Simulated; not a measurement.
**Effect of Re on a Ti site, symmetric start on PbTiO3**

Start from a 15-atom supercell of PbTiO3 in the cubic perovskite structure (space group Pm-3m, No. 221; a = 3.966 Å) at its relaxed geometry.

Modification: one Ti atom is replaced by Re, atoms relaxed at fixed cell.

Level of theory: DFT with PBE, PAW potentials and a 420 eV plane-wave cutoff, scalar-relativistic without spin-orbit coupling. Γ-centred 4×5×5 mesh, Fermi–Dirac width 0.01 eV.

The energy gained by relaxation is 0.10 eV and the largest displacement of a host atom from its site in the perfect cell comes out as 0.21 Å. The mean distance from the defect site to its nearest host atoms drops by 0.02 Å (1.98 Å → 1.96 Å).

Other magnetic orders, which the real material may have, were not ruled out. The cell is small, so the values are those of an ordered compound at a high defect concentration; dilute-limit values will differ. The mesh was chosen for an insulator and is coarse for the gapless case. The defect started on the symmetric site and kept its symmetry, so it may sit on a saddle. Seeded moments were not kept for Re on a Ti site. No Hubbard U is applied, and correlation can decide whether such a compound is a metal. Spin-polarised in the final run: Re on a Ti site; the other runs are not. Many cubic perovskites are stable only at high temperature; tilts and polar distortions were not tested. The defect cell is spin-polarised and ends with 0.0 μB. This is not the structure that PbTiO3 has at room temperature and ambient pressure.
